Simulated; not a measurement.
MgO under load (space group R-3m), the program with r2SCAN, rigid bands. Condition of this run: biaxial stress in (111) of -3 GPa (compression positive) (the target of the relaxation). Band gap 5.43 eV, N_c = 5.66e18 cm⁻³ and N_v = 9.11e19 cm⁻³ at 300 K, conductivity masses of 0.368 mₑ (electrons) and 1.80 mₑ (holes), both averaged over directions; under this stress holes are much lighter along [111] than in the (111) plane. Take k_BT = 0.02585 eV.

Problem. Find the intrinsic carrier density and the intrinsic Fermi level.

Solution. n_i = √(N_c N_v) exp(−E_g/2k_BT) = 2.27e19 × exp(−105.02) = 5.6e-27 cm⁻³. The level lies (k_BT/2) ln(N_v/N_c) = 36 meV from mid-gap (positive towards the conduction band). Each 0.1 eV added to the gap lowers n_i by a factor of 6.9.

Problem. A film of it is 2 nm thick. Estimate the confinement energies in an infinite well with the averaged masses.

Solution. ħ²π²/(2m t²) = 0.376 eV·nm²/(m/mₑ × t²) gives 255 meV for electrons and 52.2 meV for holes, so the gap would widen to about 5.74 eV. Finite barriers and nonparabolic bands lower this, and with several valleys or bands the heaviest mass along the normal sets the lowest level, not this average.

Problem. What thermal injection velocity √(2k_BT/πm) limits a ballistic channel?

Solution. 8.87e6 cm/s for electrons and 4.01e6 cm/s for holes, a ratio of √(m_h/m_e) = 2.21, for dilute carriers with the averaged masses; holes are faster than this along [111] and slower in the (111) plane.

Rigid bands with the computed gap; masses take one relaxation time for all states. Spin-orbit coupling is left out. Geometry: cell and atoms relaxed with PBEsol.
